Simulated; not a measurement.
# La: La → Zr

The reference is La (double hcp, four atoms per cell, space group P6_3/mmc, No. 194; a = 3.786 Å, c = 12.033 Å).

The change: full substitution La → Zr; the structure is relaxed again. The Zr cell keeps the double-hcp stacking and is hypothetical: Zr itself is hcp at ambient conditions, with the same space group but two atoms per cell.

The values are results of DFT with r2SCAN, PAW potentials and a 500 eV plane-wave cutoff, scalar-relativistic without spin-orbit coupling, not measurements. Settings: 16×16×5 k-points, 0.05 eV Fermi–Dirac smearing, for the changed cell.

The volume per atom shrinks by 13.74 Å³ to 23.59 Å³ and the density goes up by 0.24 g/cm³, from 6.18 g/cm³ to 6.42 g/cm³. The lattice parameter a drops by 54.32 pm, from 378.6 pm to 324.2 pm and the c/a ratio goes up by 0.018 (3.179 → 3.197). The space group remains P6_3/mmc (No. 194) and the shortest interatomic distance decreases by 52.17 pm, from 371.8 pm to 319.7 pm. The band gap is still zero.

Cost of the whole job for the changed cell (relaxation, final SCF and bands): around 110 core-seconds (rough).

Whether these cells are dynamically stable was not tested. All final runs are without spin polarisation.
